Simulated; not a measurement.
**Ta, response to strain**

Take Ta in the bcc (W type) structure (space group Im-3m, No. 229; relaxed with 0.1 eV smearing) as the base.

```yaml
crystal:
  lattice:
    - [-1.65304, 1.65304, 1.65304]
    - [1.65304, -1.65304, 1.65304]
    - [1.65304, 1.65304, -1.65304]
  atoms:
    - { symbol: Ta, position: [0.00000, 0.00000, 0.00000] }
```

Cartesian axes are those of the cell as printed.

Strains are applied to the cell and any free atomic positions relax.

All numbers come from r2SCAN, PAW, 500 eV (no spin-orbit coupling).

Candidates:
(a) uniaxial strain ε_zz = −2.50 %
(b) uniaxial strain ε_zz = −1.50 %
(c) uniaxial strain ε_zz = −1.00 %

Notes on the quantities. energy relative to the base: free energy F.

Order them by energy relative to the base, lowest first.

(c) uniaxial strain ε_zz = −1.00 % (+1.6 meV/atom), (b) uniaxial strain ε_zz = −1.50 % (+3.6 meV/atom), (a) uniaxial strain ε_zz = −2.50 % (+10 meV/atom)

No phonon test of stability was made. All final runs are without spin polarisation.
